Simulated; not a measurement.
## NH2 on the 1x1 (100) surface of rock-salt TiC (cut with top plane C + Ti), one in a 2x2 cell, started at the site 'bridge C-Ti (span 2.2 Å)'

Host crystal: rock-salt TiC, a metal or without a clear band gap (PBE).

Method: r2SCAN, at the PBE geometry (plane waves to 500 eV, PAW).

Slab: 35 atoms, 6.6 Å thick at the start under the adsorbate (thin: gaps and levels are the slab's own); k 5x5x1, smearing 0.1 eV, dipole-corrected; single point; no symmetry held, on the structure that PBE left; no spin, no spin-orbit, no U, no dispersion correction. At the end it is bonded to 2 Ti. In PBE it is, or lies within 0.03 eV of, the lowest of the starts that converged; the order may differ at this level.

| Property | Result |
|---|---|
| adsorption energy against NH3(g) − ½ H2(g) at the same level | 0.85 eV |
| work function of the top face | 4.18 eV |
| change of the work function | -0.33 eV |
| change of the step from the bottom to the top vacuum level, against the clean slab | -0.40 eV |
| height of the binding atom over the mean of the host atoms within 0.3 Å of the top one | 1.718 Å |
| nearest host atoms of the binding atom | Ti at 2.23 Å, Ti at 2.23 Å, C at 2.42 Å |
| note | in the relaxation the adsorbate left its starting site by 1.1 Å |
| cost | about 5 core-minutes (a rough figure) |

A negative adsorption energy means that the adsorbate is more stable on the surface than in its reference.
